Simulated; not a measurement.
# A computed series for InP: response to strain

Take InP in the zinc blende structure (space group F-43m, No. 216; a = 5.9595 Å) as the base. Axes: x, y, z lie along the cube axes.

Strains are applied to the cell and any free atomic positions relax.

Calculations: plane-wave PAW DFT at the PBE level (unnamed code 420 eV), scalar-relativistic without spin-orbit coupling.

Candidates:
(a) isotropic strain −4.11 %
(b) isotropic strain −2.32 %
(c) tensor shear ε_xz = +1.42 %
(d) uniaxial strain ε_xx = +1.56 %
(e) strain tensor (xx, yy, zz, yz, xz, xy) = (+1.98, −1.28, −1.30, +1.12, +0.64, +0.31) %

Notes on the quantities. energy relative to the base: free energy F.

**Question.** Order them by energy relative to the base, lowest first.

**Answer.** (d) uniaxial strain ε_xx = +1.56 % (+1.7 meV/atom), (c) tensor shear ε_xz = +1.42 % (+2.8 meV/atom), (e) strain tensor (xx, yy, zz, yz, xz, xy) = (+1.98, −1.28, −1.30, +1.12, +0.64, +0.31) % (+5.2 meV/atom), (b) isotropic strain −2.32 % (+26 meV/atom), (a) isotropic strain −4.11 % (+87 meV/atom)

Whether these cells are dynamically stable was not tested.
